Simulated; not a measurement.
## Polytypes of GaN

Each stacking of close-packed layers was relaxed in full (another structure type may lie lower); h and c name layers with hexagonal and cubic neighbours, and n counts the layers along c. The k-point meshes leave errors of the order of half a meV per atom in these differences.

Computed with PBE (plane waves to 420 eV, PAW). No spin–orbit coupling; PBE gaps are too small against experiment.

```tsv
polytype (h, c layers)	hexagonality (%)	space group	a (Å)	c/(n a)	E − E(3C), PBE (meV/atom)	PBE gap (eV)	HSE06 gap (eV)
10H (hccccccchc)	20	P3m1	3.217	0.8161	-1.1	–	–
10H (hcccchhcch)	40	P3m1	3.217	0.8158	-2.2	–	–
12R (hcch)	50	R3m	3.217	0.8156	-2.7	1.62	–
8H (hchhhchh)	75	P6_3mc	3.218	0.8151	-4.1	–	–
```
